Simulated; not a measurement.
A structure of In-slab on WSe2 (a run towards one local minimum of the spacing) (WSe2 trigonal-prismatic (1H); facing atoms over hollows or bridges; layers strained to one cell) off equilibrium:

```xyz
7
Lattice="3.2855 0.0000 0.0000 -1.6427 2.8453 0.0000 0.0000 0.0000 32.4010" Properties=species:S:1:pos:R:3 pbc="T T T"
Se     1.6427     0.9484     9.0000
W      0.0000     1.8969    10.6800
Se     1.6427     0.9484    12.3600
In     0.0000     0.0000    15.2600
In     0.0000     1.8969    17.9735
In     1.6427     0.9484    20.6871
In     0.0000     0.0000    23.4006
```

These are PBE+D3(BJ) (plane waves to 420 eV, PAW) values and carry that method's errors. No spin–orbit coupling. Its k-point mesh 15×15×1, Fermi–Dirac width 0.05 eV. A dipole correction is on.

Problem. What forces act on the atoms (eV/Å, in the order given)?

Solution. 
```tsv
atom	Fx	Fy	Fz
Se1	0.000	0.000	-0.114
W2	0.000	0.000	-0.105
Se3	0.000	0.000	0.096
In4	0.000	0.000	0.092
In5	0.000	0.000	0.169
In6	0.000	0.000	-0.142
In7	0.000	0.000	0.005
```
